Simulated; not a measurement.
Starting structure for a constructed model of the (100) surface of fcc Cu, a layer of Rh in place of the third plane (bottom of the slab: a bare face, its two planes held).

```yaml
crystal:
  lattice:
    - [2.56680, 0.00000, 0.00000]
    - [0.00000, 2.56680, 0.00000]
    - [0.00000, 0.00000, 25.50000]
  atoms:
    - { symbol: Cu, position: [0.50000, 0.50000, 0.31971] }
    - { symbol: Cu, position: [0.00000, 0.00000, 0.39088] }
    - { symbol: Cu, position: [0.50000, 0.50000, 0.46206] }
    - { symbol: Rh, position: [0.00000, 0.00000, 0.53559] }
    - { symbol: Cu, position: [0.50000, 0.50000, 0.60912] }
    - { symbol: Cu, position: [0.00000, 0.00000, 0.68029] }
```

Computed with PBE (plane waves to 420 eV, PAW).

Set-up: 6 atoms, 9.2 Å thick at the start (thin: gaps and levels are the slab's own); mesh 15x15x1; 0.1 eV smearing; dipole correction on; 2 atoms held, the rest relaxed; start symmetry kept, larger cells not searched; no spin, no spin-orbit, no U. Held atoms (counted from 1): 1, 2.

Question: Which atoms move most when this structure relaxes, how far, and what energy is gained?

Answer: the energy falls by 0.043 eV. In PBE it is, or lies within 0.01 eV a 1x1 cell of, the lowest of the 2 structures of its composition computed so far; larger cells were not tried. Moves over a fifth of the largest (Å, atoms counted from 1):

```
atom    Δx    Δy    Δz
----  ----  ----  ----
Cu5   0.00  0.00  0.18
Cu6   0.00  0.00  0.12
Rh4   0.00  0.00  0.09
```

Path of the relaxation:

```json
[
 {"step": "1", "E − E_final (eV)": "0.043", "largest force component (eV/Å)": "0.671"},
 {"step": "2", "E − E_final (eV)": "0.006", "largest force component (eV/Å)": "0.277"},
 {"step": "3", "E − E_final (eV)": "0.000", "largest force component (eV/Å)": "0.034"},
 {"step": "4", "E − E_final (eV)": "0.000", "largest force component (eV/Å)": "0.002"}
]
```
